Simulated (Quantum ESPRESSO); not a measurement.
A self-consistent single point of HfO2 (I4mm, 3 atoms in the cell) with Quantum ESPRESSO.

Method of the run: PBE, SSSP 1.1.2 efficiency (PBE) pseudopotentials (plane waves; Quantum ESPRESSO).

```yaml
crystal:
  lattice:
    - [0.00000, 2.53238, 2.53238]
    - [2.53238, 0.00000, 2.53238]
    - [2.53238, 2.53238, 0.00000]
  atoms:
    - { symbol: Hf, position: [0.00987, 0.00987, 0.99013] }
    - { symbol: O, position: [0.25000, 0.25000, 0.25000] }
    - { symbol: O, position: [0.75000, 0.75000, 0.75000] }
```

Reference input (self-consistent single point, DFT, PBE, plane waves, SSSP 1.1.2 efficiency (PBE) pseudopotentials): ecutwfc = 60 Ry; ecutrho = 480 Ry; occupations = smearing; smearing = fermi-dirac; degauss = 0.00147 Ry; potentials = {Hf: Hf-sp.oncvpsp.upf, O: O.pbe-n-kjpaw_psl.0.1.UPF}; K_POINTS = automatic 4 4 4 0 0 0; conv_thr = 1e-10 Ry; mixing_beta = 0.4. This run's input differs from it in these lines:

```diff
@@ -8,5 +8,3 @@
 &system
-  ibrav = 7,
-  celldm(1) = 6.7677255696,
-  celldm(3) = 1.414213562373,
+  ibrav = 0,
   nat = 3,
@@ -27,7 +25,11 @@
 ATOMIC_POSITIONS crystal
-Hf    0.0197440000   -0.0098720000   -0.0098720000
-O     0.5000000000   -0.2500000000    0.2500000000
-O     1.5000000000   -0.7500000000    0.7500000000
+Hf    0.0098720000    0.0098720000   -0.0098720000
+O     0.2500000000    0.2500000000    0.2500000000
+O     0.7500000000    0.7500000000    0.7500000000
 K_POINTS automatic
-4 4 4  0 0 0
+10 10 10  1 1 1
+CELL_PARAMETERS angstrom
+   0.0000000000     2.5323800000     2.5323800000
+   2.5323800000     0.0000000000     2.5323800000
+   2.5323800000     2.5323800000     0.0000000000
```

Log, with long lists cut:

```
     Self-consistent Calculation

     iteration #  1     ecut=    60.00 Ry     beta= 0.40

     total energy              =    -196.33158565 Ry
     estimated scf accuracy    <       1.06647675 Ry

     iteration #  2     ecut=    60.00 Ry     beta= 0.40

     total energy              =    -196.61574422 Ry
     estimated scf accuracy    <       0.05207374 Ry

     iteration #  3     ecut=    60.00 Ry     beta= 0.40

     total energy              =    -196.62165656 Ry
     estimated scf accuracy    <       0.01503887 Ry

   [... 8 blocks of this kind left out ...]

     iteration # 12     ecut=    60.00 Ry     beta= 0.40

     total energy              =    -196.62550937 Ry
     estimated scf accuracy    <          4.5E-09 Ry

     iteration # 13     ecut=    60.00 Ry     beta= 0.40
     End of self-consistent calculation

     Number of k-points >= 100: set verbosity='high' to print the bands.

     the Fermi energy is    13.9785 ev

!    total energy              =    -196.62550937 Ry
     estimated scf accuracy    <          5.3E-11 Ry
     smearing contrib. (-TS)   =       0.00000000 Ry
     internal energy E=F+TS    =    -196.62550937 Ry

     convergence has been achieved in  13 iterations

     Forces acting on atoms (cartesian axes, Ry/au):

     atom    1 type  1   force =     0.00000000    0.00000000   -0.01036489
     atom    2 type  2   force =     0.00000000    0.00000000    0.00518244
     atom    3 type  2   force =     0.00000000    0.00000000    0.00518244

     Total force =     0.012694     Total SCF correction =     0.000001

          total   stress  (Ry/bohr**3)                   (kbar)     P=       31.13
   0.00021161  -0.00000000  -0.00000000           31.13       -0.00       -0.00
  -0.00000000   0.00021161   0.00000000           -0.00       31.13        0.00
  -0.00000000   0.00000000   0.00021162           -0.00        0.00       31.13

   JOB DONE.
```

The run converged in 13 iterations. Against the reference run the free energy stays essentially unchanged (within 1 meV/atom), the pressure stays at 3.11 GPa, the largest force hardly changes (0.265 to 0.266 eV/Å) and the gap on the mesh goes from 3.822 to 3.933 eV.

The starting cell has typed, rounded lattice constants, without a prior relaxation at this level. Its lattice was rescaled by up to half a per cent. The structure is cubic fluorite HfO2 with the Hf atom moved a little off its site on purpose, which lowers the symmetry to I4mm. Spin-orbit coupling is off. The shifted mesh holds neither Γ nor the zone-boundary point X, both of which the reference mesh holds, so a gap read on it misses any band edge at these points. The wider gap here comes from this sampling and is no better converged value.

Cost on one core of a shared machine: roughly 2 min.
